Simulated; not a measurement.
This input is the reference run, Mg2Ge in the anti-fluorite structure (space group Fm-3m, No. 225), computed with PBE, PAW, 420 eV (spin-orbit coupling left out):

Input:
```yaml
crystal:
  lattice:
    - [0, 3.2106244615, 3.2106244615]
    - [3.2106244615, 0, 3.2106244615]
    - [3.2106244615, 3.2106244615, 0]
  atoms:
    - { symbol: Mg, position: [0.25, 0.25, 0.25] }
    - { symbol: Mg, position: [0.75, 0.75, 0.75] }
    - { symbol: Ge, position: [0, 0, 0] }
basis: { ecutwfc: 420, ecutrho_ratio: 4, xc_grid: 2, fft_grid_basis: typed }
kpoints: { mp_grid: { grid: [9, 9, 9] } }
hamiltonian:
  xc: pbe
  dispersion: none
  pseudopotentials: { kind: paw }
scf: { occupations: { method: fermi_dirac, width: 0.05 }, convergence: { dr2_threshold: 0.0000000003 } }
output: { forces: true, stress: true }
checkpoint: { write: state.ck, write_every: 1000 }
```

Q: Write the input for this change: biaxial strain +1.50 %, plane normal [001], relaxed out of plane (Cartesian); in-plane vectors clamped, the third vector and the atoms free.

A: 
Input:
```yaml
crystal:
  lattice:
    - [4.608616287, 0, 0]
    - [0, 4.608616287, 0]
    - [2.3043081435, -2.3043081435, 3.186544778]
  atoms:
    - { symbol: Mg, position: [0.75, 0.75, 0.5] }
    - { symbol: Mg, position: [0.25, 0.25, 0.5] }
    - { symbol: Ge, position: [0, 0, 0] }
basis: { ecutwfc: 420, ecutrho_ratio: 4, xc_grid: 2, fft_grid_basis: typed }
kpoints: { mp_grid: { grid: [9, 9, 9] } }
hamiltonian:
  xc: pbe
  dispersion: none
  pseudopotentials: { kind: paw }
scf: { occupations: { method: fermi_dirac, width: 0.05 } }
relax: { f_tol: 0.005, max_steps: 50, cell: { stress_tol: 0.01, fix: [a, b, gamma] } }
output: { forces: true, stress: true }
checkpoint: { write: state.ck, write_every: 1000 }
```
This is the input that was run; other choices of cell and start would serve too.

Whether these cells are dynamically stable was not tested.
